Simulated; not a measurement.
## A computed series for BiFeO3: magnetic orders

Consider BiFeO3 (space group R3m, No. 160; ferromagnetic; a cell from a computed database, its experimental status unchecked).

```
BiFeO3
1.0
    2.81653     1.62612     2.39142
   -2.81653     1.62612     2.39142
    0.00000    -3.25225     2.39142
Fe Bi O
1 1 3
Direct
  0.95602   0.95602   0.95602
  0.52964   0.52964   0.52964
  0.43351   0.90402   0.90402
  0.90402   0.43351   0.90402
  0.90402   0.90402   0.43351
```

Each order is relaxed in cell and atoms; arrows give the starting signs on the magnetic atoms. The q = (0, 1/2, 1/2) run relaxed into a strongly distorted cell (one axis grew from 4.04 to 4.81 Å), so its energy and gap reflect the change of structure as well as the magnetic order.

All numbers come from plane-wave PAW DFT at the PBEsol+U (U_eff on d states: Fe 5.30 eV) level (unnamed code 420 eV), no spin-orbit coupling.

Notes on the quantities. band gap: an upper bound: an edge found on the path is not a true extremum; the base alone; energy relative to the base: σ→0; to 0.01 eV only: unlike meshes or grids; space group: of the atoms, moments ignored.

```tsv
change	band gap	energy relative to the base	space group	shortest interatomic distance
base	1.32 eV	0 meV/atom	R3m (No. 160)	1.940 Å
↑↓ start, q = (0, 0, 1/2), 10 atoms	1.54 eV	-21 meV/atom	Cm (No. 8)	1.938 Å
↑↓ start, q = (0, 1/2, 1/2), 10 atoms	1.99 eV	-66 meV/atom	Cm (No. 8)	1.859 Å
non-magnetic	zero	+0.40 eV/atom	R3m (No. 160)	1.894 Å
```

The known room-temperature phase of BiFeO3 is R3c, with tilted octahedra and nearly G-type antiferromagnetic order; neither that structure nor that order was run here. With Bi present, leaving out spin-orbit coupling can change the band edges. No phonon test of stability was made. The base's gap joins edges of opposite spin (a spin-flip gap). Spin-polarised in the final run: ↑↓ start, q = (0, 0, 1/2), 10 atoms, base and ↑↓ start, q = (0, 1/2, 1/2), 10 atoms; the other runs are not. The U values are a database's picks, fitted on other projectors than the ortho-atomic ones used here.
